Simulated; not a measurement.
**PbSe under a change: W on a Se site, symmetric start**

Base system: a 16-atom supercell of PbSe in the rock salt structure (space group Fm-3m, No. 225; a = 6.2178 Å) at its relaxed geometry.

Now apply this change: a neutral W on a Se site, symmetric start, atoms relaxed at fixed cell.

Calculations: PBE, no spin-orbit coupling. Γ-centred 4×4×4 mesh, Fermi–Dirac width 0.01 eV.

The pressure goes from zero to -0.7 GPa and the energy gained by relaxation is 0.03 eV. The mean distance from the defect site to its nearest host atoms decreases by 0.05 Å (3.11 Å → 3.06 Å).

Final structure:

```xyz
16
Lattice="0.0000 6.2178 6.2178 6.2178 0.0000 6.2178 6.2178 6.2178 0.0000" Properties=species:S:1:pos:R:3 pbc="T T T"
W      0.0000     0.0000     0.0000
Se     3.1089     3.1089     0.0000
Se     3.1089     0.0000     3.1089
Se     6.2178     3.1089     3.1089
Se     0.0000     3.1089     3.1089
Se     3.1089     6.2178     3.1089
Se     9.3266     9.3266     6.2178
Se     6.2178     6.2178     6.2178
Pb     3.1089     3.1089     3.1089
Pb     6.2178     6.2178     3.0573
Pb     6.2178     3.0573     6.2178
Pb     9.3782     6.2178     6.2178
Pb     3.0573     6.2178     6.2178
Pb     6.2178     9.3782     6.2178
Pb     6.2178     6.2178     9.3782
Pb     9.3266     9.3266     9.3266
```

Other magnetic orders, which the real material may have, were not ruled out. The cell is small, so the values are those of an ordered compound at a high defect concentration; dilute-limit values will differ. The mesh was chosen for an insulator and is coarse for the gapless case. The defect started on the symmetric site and kept its symmetry, so it may sit on a saddle. The defect cell is spin-polarised and ends with 4.2 μB, a fractional moment that hangs on the mesh and smearing.
